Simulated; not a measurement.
Functionals compared on F on the 1x1 (100) surface of rock-salt MgO (cut with top plane Mg + O), one in a 2x2 cell, started at the site 'hollow Mg-Mg-O-O', in the program (plane waves, PAW). The structure was relaxed with PBE; the other rows are single points on it, each with its references at the same level. Cutoff 420 eV (500 eV for r2SCAN). The points keep PBE's geometry, so the relaxation of a polaron and the settling of charge on one site are left out.

Set-up: 33 atoms, 6.4 Å thick at the start under the adsorbate (thin: gaps and levels are the slab's own); mesh 3x3x1; 0.01 eV smearing; dipole correction on; 16 atoms held, the rest relaxed; symmetry of the start imposed; spin-polarised, ending with about 1.0 μB a cell; orders that need a larger cell were not tried, no spin-orbit, no U, no dispersion correction. At the end it is bonded to 2 Mg. In PBE this state lies 0.03 eV over the lowest of the starts that converged ('bridge Mg-O (span 2.1 Å)'). These notes are the PBE run's. RPBE: The program's check for a lower electronic state was not made. r2SCAN: The program's check for a lower electronic state was not made. Adsorption energies are against ½ F2(g). A negative adsorption energy means that the adsorbate is more stable on the surface than in its reference.

```
functional  adsorption energy (eV)  magnetic moment of the cell (μB)         rough cost of the single point
----------  ----------------------  --------------------------------  -------------------------------------
PBE                          -0.99                              1.00                                      –
RPBE                           ___                              1.00  about 5 core-minutes (a rough figure)
r2SCAN                       -1.04                              1.00                 roughly 8 core-minutes
```

**Question.** Some entries are withheld; supply them.

**Answer.** 
- RPBE, adsorption energy (eV): -0.91

The program is an electronic-structure code.
